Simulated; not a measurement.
# Response to strain in AgBr

The reference is AgBr in the rock salt structure (space group Fm-3m, No. 225; a = 5.841 Å). Axes: x, y, z lie along the cube axes.

Strains are applied to the cell and any free atomic positions relax; under biaxial strain the out-of-plane vector relaxes too.

Calculations: plane-wave PAW DFT at the PBE level (unnamed code 420 eV), without spin-orbit coupling.

Notes on the quantities. pressure: mean of the normal stresses, compression positive; energy relative to the base: free energy F.

| variant | pressure | gap character | band gap | energy relative to the base |
|---|---|---|---|---|
| base | 0.00 GPa | indirect, L → Γ | 0.69 eV | 0 meV/atom |
| biaxial strain −0.36 %, plane normal [001], relaxed out of plane | 0.12 GPa | indirect, N → Γ | 0.66 eV | +0.1 meV/atom |
| biaxial strain −1.88 %, plane normal [110], relaxed out of plane | 0.49 GPa | indirect, S → Γ | 0.60 eV | +2.2 meV/atom |
| isotropic strain −0.36 % | 0.43 GPa | indirect, L → Γ | 0.68 eV | +0.4 meV/atom |
| isotropic strain +1.50 % | -1.53 GPa | indirect, L → Γ | 0.71 eV | +5.7 meV/atom |
| isotropic strain +2.89 % | -2.63 GPa | indirect, L → Γ | 0.74 eV | +20 meV/atom |
| uniaxial strain ε_yy = +1.39 % | -0.50 GPa | indirect, N → Γ | 0.66 eV | +0.7 meV/atom |
| tensor shear ε_xy = −0.92 % | 0.00 GPa | indirect, R → Γ | 0.68 eV | +0.2 meV/atom |
| tensor shear ε_xz = −1.00 % | 0.00 GPa | indirect, R → Γ | 0.68 eV | +0.2 meV/atom |
| tensor shear ε_xy = −0.71 % | 0.00 GPa | indirect, R → Γ | 0.68 eV | +0.1 meV/atom |

No phonon test of stability was made. Labels are those of the standard path for the cell's own space group.
